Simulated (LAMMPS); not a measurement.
MD of Mo (bcc) at zero pressure over temperature, 1024 atoms; rows start from the crystal or from a melt.

Level of theory: classical MD, pair style meam, file MoCoNiVFeAlCr_2nn.meam; code LAMMPS.

```tsv
T (K), start	D(Mo)
100, crystal	-
300, crystal	-
1740, crystal	-
2170, crystal	-
2610, crystal	-
2900, melt	(1.64 ± 0.08) × 10^-5 cm²/s
3190, melt	(2.3 ± 0.1) × 10^-5 cm²/s
3620, melt	(4.6 ± 0.2) × 10^-5 cm²/s
4050, melt	(6.8 ± 0.3) × 10^-5 cm²/s
```

Fit an Arrhenius law to the diffusion of Mo in the liquid.

ln D against 1/T from 2900 to 4050 K gives an activation energy of 1.28 eV and D0 = 0.0027 cm²/s.
